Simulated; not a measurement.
Base system: CsSnI3 in the cubic perovskite structure (space group Pm-3m, No. 221; a = 6.0305 Å). Axes: x, y, z lie along the cube axes.

Method: LDA (PAW; 420 eV plane waves; no spin-orbit coupling).

For the base:

```
Quantity                            Value
-----------------------------  ----------
Shortest interatomic distance  5.698 bohr
```

Modification: biaxial strain −1.00 %, plane normal [111], relaxed out of plane (Cartesian); in-plane vectors clamped, the third vector and the atoms free.

Problem. How does this affect the energy relative to the base and shortest interatomic distance?

Solution. The energy rises by 0.6 meV/atom; the shortest interatomic distance drops by 0.012 bohr (5.698 bohr → 5.686 bohr).

Stability against distortions was not tested. The final runs are not spin-polarised. Many cubic perovskites are stable only at high temperature; tilts and polar distortions were not tested.
